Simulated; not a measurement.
Structure of liquid or glassy (it is in mid-quench) Al₄₈O₇₂ (periodic cell): The frame is taken from the quench, at a set temperature of 1350 K (mean kinetic temperature of the ramp that ends there 1299 K), run with the CHGNet potential and a short-range wall. O atoms were pushed apart under 1.9 Å during the dynamics, to hinder bonds among them. The volume is set by the preparation, not predicted. It is a model cell: composition and starting density were chosen by hand, and all elements were melted together. The stretch lasted under a few ps.

```
CELL_PARAMETERS angstrom
     10.88349     0.00000     0.00000
      0.00000    10.88349     0.00000
      0.00000     0.00000    10.88349
ATOMIC_POSITIONS crystal
  Al 0.02075 0.07497 0.53194
  Al 0.83923 0.73900 0.69649
  Al 0.77034 0.45692 0.28014
  Al 0.69451 0.21703 0.69240
  Al 0.17444 0.74617 0.76906
  Al 0.03199 0.64293 0.50863
  Al 0.13367 0.04832 0.80008
  Al 0.46255 0.69574 0.66523
  Al 0.24970 0.68429 0.05433
  Al 0.05305 0.03149 0.10818
  Al 0.58505 0.88353 0.29655
  Al 0.33754 0.48220 0.77081
  Al 0.98263 0.55663 0.07034
  Al 0.26699 0.24099 0.60975
  Al 0.30141 0.75586 0.35057
  Al 0.85398 0.98889 0.77604
  Al 0.44433 0.13701 0.36902
  Al 0.84911 0.26643 0.44629
  Al 0.19414 0.48671 0.21248
  Al 0.11853 0.34115 0.90878
  Al 0.80808 0.11753 0.98351
  Al 0.65138 0.88588 0.04462
  Al 0.34140 0.51130 0.45952
  Al 0.98613 0.28216 0.17472
  Al 0.40173 0.95586 0.02034
  Al 0.81919 0.73424 0.19035
  Al 0.98837 0.81820 0.94955
  Al 0.10357 0.34348 0.43796
  Al 0.08271 0.77518 0.23422
  Al 0.21807 0.99632 0.35465
  Al 0.67998 0.04471 0.50158
  Al 0.85506 0.85878 0.43661
  Al 0.36656 0.42983 0.02641
  Al 0.06784 0.49809 0.69591
  Al 0.48073 0.65390 0.92949
  Al 0.48976 0.36822 0.22814
  Al 0.53720 0.62024 0.43660
  Al 0.54978 0.65059 0.17516
  Al 0.49383 0.35300 0.56900
  Al 0.27934 0.22451 0.13318
  Al 0.28676 0.93683 0.62036
  Al 0.40308 0.19571 0.84374
  Al 0.68115 0.22024 0.23340
  Al 0.61813 0.27744 0.95877
  Al 0.71837 0.51099 0.58751
  Al 0.83258 0.48963 0.86274
  Al 0.56474 0.90315 0.76666
  Al 0.96204 0.23542 0.74114
  O  0.47290 0.31569 0.04437
  O  0.52484 0.21351 0.25553
  O  0.52683 0.95102 0.14643
  O  0.31272 0.89474 0.45447
  O  0.16484 0.90140 0.72993
  O  0.78492 0.96701 0.95666
  O  0.25154 0.37711 0.48699
  O  0.06687 0.38465 0.27803
  O  0.04166 0.40135 0.04345
  O  0.16655 0.02571 0.52298
  O  0.26858 0.31040 0.96901
  O  0.25639 0.53552 0.04189
  O  0.73334 0.87528 0.71468
  O  0.64800 0.39421 0.19942
  O  0.56295 0.21611 0.82945
  O  0.37427 0.77514 0.98011
  O  0.31249 0.65102 0.75455
  O  0.11579 0.72835 0.92689
  O  0.48557 0.42302 0.38928
  O  0.40888 0.19740 0.51899
  O  0.60012 0.72478 0.02384
  O  0.09236 0.95392 0.27189
  O  0.64863 0.34933 0.63262
  O  0.10271 0.61870 0.17128
  O  0.71413 0.17415 0.39901
  O  0.61083 0.62755 0.57604
  O  0.31392 0.37011 0.21218
  O  0.95956 0.41335 0.78216
  O  0.68545 0.16898 0.06648
  O  0.86434 0.00365 0.50654
  O  0.85082 0.24474 0.60265
  O  0.31159 0.07069 0.73168
  O  0.70776 0.83119 0.20544
  O  0.42083 0.48435 0.61979
  O  0.12292 0.18698 0.15629
  O  0.08440 0.18522 0.84597
  O  0.02555 0.48756 0.52535
  O  0.42042 0.86808 0.67193
  O  0.70557 0.88763 0.42411
  O  0.52679 0.94943 0.91227
  O  0.84324 0.29988 0.26215
  O  0.28615 0.13280 0.30375
  O  0.44520 0.51055 0.88639
  O  0.39135 0.65967 0.49957
  O  0.64627 0.59781 0.29094
  O  0.10989 0.64302 0.66687
  O  0.95111 0.80223 0.10720
  O  0.06420 0.98596 0.95205
  O  0.99458 0.19526 0.42514
  O  0.82038 0.15343 0.81518
  O  0.12503 0.70239 0.39938
  O  0.92635 0.76136 0.31637
  O  0.26429 0.80167 0.18686
  O  0.35633 0.31931 0.72630
  O  0.73257 0.37667 0.89193
  O  0.78773 0.42224 0.43627
  O  0.88397 0.61314 0.93309
  O  0.46710 0.53140 0.09596
  O  0.18025 0.45452 0.78902
  O  0.53575 0.00899 0.41381
  O  0.92155 0.83185 0.80667
  O  0.97663 0.04945 0.69553
  O  0.88382 0.73391 0.54220
  O  0.62853 0.08241 0.63319
  O  0.84304 0.56808 0.18622
  O  0.91860 0.13869 0.10344
  O  0.80516 0.55244 0.71513
  O  0.28137 0.58156 0.32306
  O  0.55603 0.72879 0.80132
  O  0.46830 0.75723 0.29253
  O  0.33259 0.09095 0.03879
  O  0.11282 0.25407 0.60949
```

The numbers are results of PBE, scalar-relativistic without spin-orbit coupling (plane waves to 420 eV, PAW), not measurements. Sampling: the zone centre alone; Fermi-Dirac width 0.1 eV; no spin polarisation.

Task: What static pressure (without the ions' kinetic part) does the frame have on this sampling and cutoff?

Result: 2.70 GPa

Task: List the forces that the calculation returns.

Result: 
| atom | Fx | Fy | Fz |
|---|---|---|---|
| Al1 | -3.42 | 1.02 | 0.82 |
| Al2 | -1.83 | 0.35 | 1.49 |
| Al3 | -1.07 | 0.98 | -0.66 |
| Al4 | 1.42 | -1.85 | 1.90 |
| Al5 | 1.35 | -1.06 | 1.74 |
| Al6 | -0.48 | 2.16 | -0.40 |
| Al7 | 0.45 | -3.25 | -0.46 |
| Al8 | -1.69 | 0.16 | 0.70 |
| Al9 | -0.45 | 5.23 | -0.26 |
| Al10 | 0.21 | 2.69 | 1.81 |
| Al11 | -1.46 | 2.29 | 2.10 |
| Al12 | 0.80 | 0.84 | -1.69 |
| Al13 | -2.02 | 0.75 | 0.12 |
| Al14 | 2.69 | -0.35 | -0.79 |
| Al15 | 0.87 | -1.86 | 1.15 |
| Al16 | -2.11 | -2.98 | 0.08 |
| Al17 | -0.78 | -1.29 | 1.07 |
| Al18 | -1.58 | -0.46 | -1.89 |
| Al19 | 0.63 | 0.27 | 1.15 |
| Al20 | 1.10 | 0.51 | -0.56 |
| Al21 | 1.31 | 0.79 | 1.28 |
| Al22 | -1.83 | 0.57 | -0.51 |
| Al23 | -1.40 | -2.18 | -0.49 |
| Al24 | 0.58 | -0.93 | 0.37 |
| Al25 | 3.07 | -3.47 | 1.33 |
| Al26 | 4.18 | -2.81 | 1.64 |
| Al27 | -0.35 | 0.91 | 0.18 |
| Al28 | -2.27 | -0.38 | 0.82 |
| Al29 | -1.58 | 0.21 | 2.59 |
| Al30 | 0.81 | 1.15 | 2.76 |
| Al31 | 1.64 | -3.00 | -6.55 |
| Al32 | 1.35 | -1.19 | -0.65 |
| Al33 | 1.99 | 0.36 | -1.45 |
| Al34 | -1.93 | -2.09 | -2.24 |
| Al35 | 1.47 | 3.28 | 0.27 |
| Al36 | -0.10 | 1.83 | -1.23 |
| Al37 | 1.50 | 0.54 | -4.59 |
| Al38 | -0.93 | 0.05 | -1.38 |
| Al39 | -0.31 | -2.32 | -0.83 |
| Al40 | 0.03 | -2.20 | 0.13 |
| Al41 | -0.03 | 1.64 | -1.63 |
| Al42 | -1.83 | 0.17 | -0.72 |
| Al43 | 2.16 | 1.25 | 0.15 |
| Al44 | -0.22 | 3.07 | 3.11 |
| Al45 | 1.35 | -3.48 | -0.45 |
| Al46 | -0.77 | -1.43 | -2.03 |
| Al47 | 0.31 | -2.06 | -1.67 |
| Al48 | -0.76 | -0.19 | -3.16 |
| O49 | 2.60 | -2.44 | -0.43 |
| O50 | -1.93 | -0.87 | 0.57 |
| O51 | 0.06 | -0.37 | -0.66 |
| O52 | -0.38 | -1.62 | -2.73 |
| O53 | 0.60 | -1.71 | -0.15 |
| O54 | -0.70 | -2.51 | 0.03 |
| O55 | 0.31 | 0.33 | -0.12 |
| O56 | 1.75 | 1.49 | 1.01 |
| O57 | -1.68 | -0.03 | -0.10 |
| O58 | 0.71 | 0.32 | -0.67 |
| O59 | -0.83 | -1.26 | -0.50 |
| O60 | -2.71 | -1.51 | 0.44 |
| O61 | -1.13 | 0.70 | -0.02 |
| O62 | 0.02 | -2.18 | -0.34 |
| O63 | -0.76 | -1.48 | -1.67 |
| O64 | -1.82 | -0.04 | 0.61 |
| O65 | 1.24 | 1.14 | -0.48 |
| O66 | 2.34 | -0.93 | 0.27 |
| O67 | -0.37 | 2.08 | 3.05 |
| O68 | 0.50 | 2.12 | 0.98 |
| O69 | 1.11 | -0.55 | 2.37 |
| O70 | -1.59 | -0.82 | -2.99 |
| O71 | -2.79 | 4.10 | -2.04 |
| O72 | -1.67 | 0.69 | -1.63 |
| O73 | 0.38 | 0.08 | -0.34 |
| O74 | 0.43 | 0.38 | -0.37 |
| O75 | 0.49 | -1.09 | -1.41 |
| O76 | 0.76 | -3.23 | 1.26 |
| O77 | -0.85 | 1.23 | 0.35 |
| O78 | 2.33 | 0.10 | -0.20 |
| O79 | -0.11 | -0.27 | 3.68 |
| O80 | -1.22 | 3.00 | 1.59 |
| O81 | -1.23 | 1.88 | -2.46 |
| O82 | 0.08 | 1.35 | -0.46 |
| O83 | -0.27 | -0.98 | -1.41 |
| O84 | -0.98 | 5.44 | 1.27 |
| O85 | 0.36 | -2.32 | 0.64 |
| O86 | 2.61 | -1.25 | 0.16 |
| O87 | -2.73 | -1.12 | -0.63 |
| O88 | 0.61 | 1.18 | 0.41 |
| O89 | 0.64 | 0.13 | -1.37 |
| O90 | 2.13 | -0.62 | -0.11 |
| O91 | -1.04 | -3.02 | -1.43 |
| O92 | 0.59 | 2.16 | 0.17 |
| O93 | -0.35 | 0.70 | 2.97 |
| O94 | -2.51 | 2.54 | -1.80 |
| O95 | 0.59 | 0.36 | -1.55 |
| O96 | -0.03 | -1.86 | 0.36 |
| O97 | 1.39 | 1.73 | -1.19 |
| O98 | -0.35 | 0.39 | 1.28 |
| O99 | 1.34 | 2.78 | -0.53 |
| O100 | -1.34 | 1.27 | 0.76 |
| O101 | -2.78 | -0.78 | 0.52 |
| O102 | 0.45 | -2.99 | 1.56 |
| O103 | -1.06 | -1.34 | 1.45 |
| O104 | -0.87 | 2.62 | 2.72 |
| O105 | 2.55 | 1.00 | 3.42 |
| O106 | 2.47 | 3.35 | 3.76 |
| O107 | 0.49 | -1.71 | 2.53 |
| O108 | -1.20 | 0.33 | -1.89 |
| O109 | 0.86 | -0.56 | -0.76 |
| O110 | 2.93 | 1.19 | 0.51 |
| O111 | 1.46 | -1.14 | 1.05 |
| O112 | -0.84 | 1.14 | 4.95 |
| O113 | 2.34 | 0.27 | -2.11 |
| O114 | 0.00 | -0.88 | -1.15 |
| O115 | -0.26 | 3.48 | -1.42 |
| O116 | 0.96 | -1.41 | -0.83 |
| O117 | -0.45 | -0.40 | -1.89 |
| O118 | 1.80 | -1.13 | 0.54 |
| O119 | -0.92 | 1.28 | -1.06 |
| O120 | -2.64 | -0.17 | 1.17 |
(forces in eV/Å)
